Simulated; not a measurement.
Mg on the 1x1 (100) surface of rock-salt TaC (cut with top plane C + Ta), one in a 2x2 cell, energies for each (40.1 Å²). Energies are against an atom of hcp Mg, without zero-point or thermal terms; each row is named by its start.

Host crystal: rock-salt TaC, a metal or without a clear band gap (PBE).

Level of theory: PBE (plane waves to 420 eV, PAW).

Slab: 33 atoms, 6.8 Å thick at the start under the adsorbate (thin: gaps and levels are the slab's own); k 5x5x1, smearing 0.1 eV, dipole-corrected; 16 atoms held, the rest relaxed; each run with such symmetry as its start has; no spin, no spin-orbit, no U, no dispersion correction.

A negative adsorption energy means that the adsorbate is more stable on the surface than in its reference. Starts that drift may end in the same place. Heights count from the host atoms within 0.3 Å of the top one.

```tsv
starting site	E_ads (eV)	height (Å)	nearest host atom (Å)	bonded to	Δ work function (eV)	lateral drift (Å)
top C	0.80	2.30	C 2.27	C + 4 Ta	0.42	0.0
top Ta	1.03	2.95	Ta 3.02	Ta	-0.41	0.0
hollow C-C-Ta-Ta	0.90	(withheld)	C 2.88	2 Ta	(withheld)	0.0
bridge C-Ta (span 2.2 Å)	0.81	2.30	C 2.26	C + 4 Ta	0.42	1.1
```

Task: Complete the blanks.

Result: 
- hollow C-C-Ta-Ta, height (Å): 2.49
- hollow C-C-Ta-Ta, Δ work function (eV): 0.00
